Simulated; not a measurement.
## What pressure 1.5 GPa does to ScAl2

Consider ScAl2 in the cubic Laves (MgCu2 type) structure (space group Fd-3m, No. 227; a = 7.527 Å; a cell from a computed database, its experimental status unchecked).

One thing is altered: a hydrostatic pressure of 1.5 GPa.

Level of theory: plane-wave PAW DFT at the PBEsol level (unnamed code 420 eV), no spin-orbit coupling. Settings: 11×11×11 k-points, 0.05 eV Fermi–Dirac smearing.

```json
[
 {"quantity": "volume per atom", "base": "17.77 Å³", "changed": "17.49 Å³", "shift": "-0.28 Å³"},
 {"quantity": "density", "base": "3.08 g/cm³", "changed": "3.13 g/cm³", "shift": "+0.05 g/cm³"},
 {"quantity": "lattice parameter a", "base": "14.225 bohr", "changed": "14.150 bohr", "shift": "-0.0743 bohr"},
 {"quantity": "shortest interatomic distance", "base": "5.029 bohr", "changed": "5.003 bohr", "shift": "-0.026 bohr"},
 {"quantity": "enthalpy H = E + PV relative to the base's energy", "base": "–", "changed": "+0.17 eV/atom", "shift": "–"},
 {"quantity": "band gap", "base": "zero", "changed": "zero", "shift": "–"}
]
```

Load acts through the strain it causes; cell and atoms are relaxed under it. Stability against distortions was not tested. All final runs are without spin polarisation.
